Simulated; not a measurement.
System: LaOF (P4/nmm, No. 129, 6 atoms in the cell; start mp-7100). Method: PBEsol+SOC (plane waves, PAW).

Numerical settings: plane-wave cutoff 520 eV, 8×8×6 k mesh (along the axes of the cell as run), Fermi–Dirac smearing 0.01 eV, PAW data made under PBE.

Cell (relaxed with PBEsol):

```cif
data_F2La2O2
_chemical_formula_sum 'La2 O2 F2'
_space_group_name_H-M_alt 'P 1'
_space_group_IT_number 1
_cell_length_a 4.04015
_cell_length_b 4.04015
_cell_length_c 5.77800
_cell_angle_alpha 90.000
_cell_angle_beta 90.000
_cell_angle_gamma 90.000
loop_
_space_group_symop_operation_xyz
  'x, y, z'
loop_
_atom_site_label
_atom_site_type_symbol
_atom_site_fract_x
_atom_site_fract_y
_atom_site_fract_z
_atom_site_occupancy
La1 La 0.50000 0.00000 0.71610 1
La2 La 0.00000 0.50000 0.28390 1
O1 O 0.00000 0.00000 0.50000 1
O2 O 0.50000 0.50000 0.50000 1
F1 F 0.50000 0.50000 0.00000 1
F2 F 0.00000 0.00000 0.00000 1
```

Q: Give the computed band gap, smallest direct gap on the k points sampled and Γ–Γ gap.

A: 
- band gap = 4.61 eV (indirect)
- smallest direct gap on the k points sampled = 4.71 eV
- Γ–Γ gap = 5.28 eV

Static lattice: no zero-point or thermal effects.

A start named mp-… is a Materials Project structure, which need not be a measured phase.
